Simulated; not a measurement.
AuI (P4₂/ncm, No. 138), treated with PBE-D4 (plane waves, PAW).

Settings: plane-wave cutoff 500 eV, 10×10×4 k mesh (along the axes of the cell as run), gaussian smearing 0.02 eV, scalar-relativistic PAW data made under PBE.

Computed at the level's own relaxed cell.

### Question
Estimate the equilibrium volume per atom, lattice constant a, c axis length and band gap that the calculation returns.

### Answer

- equilibrium volume per atom = 31.28 Å³/atom
- lattice constant a = 4.259 Å
- c axis length = 13.798 Å
- band gap = 1.30 eV (on the SCF k mesh)

Spin–orbit coupling is not included; with these elements it can move the gap by several tenths of an eV or more.

Computed values are for the static lattice.

The result took roughly 6 core-minutes.

The program is an electronic-structure code.
